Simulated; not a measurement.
A 32-atom cell of (Al,Ga)N started in the wurtzite structure, site fractions Al 0.500, Ga 0.500, short-range order 0.00 in the first shell of the mixed sites (0 is random, a negative value favours unlike neighbours), space group P1 at the end. The mixed sublattice has 16 sites.

The mixing enthalpy is taken against the end members in the wurtzite type, relaxed in the same cell and mesh.

Methods: PBE (plane waves to 420 eV, PAW); HSE06 (plane waves to 420 eV, PAW). Geometries and values that name no level are of the first. No spin–orbit coupling; PBE gaps are too small against experiment. Its k-point mesh 4×4×2, Fermi–Dirac width 0.01 eV. HSE06 ran on meshes of its own (3×3×2); its edges and gaps are taken over the mesh and over extra points off it, mostly where PBE has its edges.

| cell | energy at zero smearing (eV) | PBE gap (eV) |
|---|---|---|
| AlN | -14788.063 | 4.034 |
| GaN | -66686.694 | 1.710 |
| AlGaN2 | -40737.186 | 2.747 |

Problem. Work out the mixing enthalpy per mixed site and the interaction parameter Ω of a regular solution, and the gap bowing b.

Solution. With x = 8/16 of the second end member, ΔH = [-40737.186 − 8/16 × (-14788.063) − 8/16 × (-66686.694)] / 16 = 12 meV against the separate end members. Ω = ΔH / x(1 − x) = 48 meV, which puts the top of the miscibility gap of this model at Ω / 2k = 280 K. b = [0.500 × 4.034 + 0.500 × 1.710 − 2.747] / x(1 − x) = 0.5 eV, from this one cell.
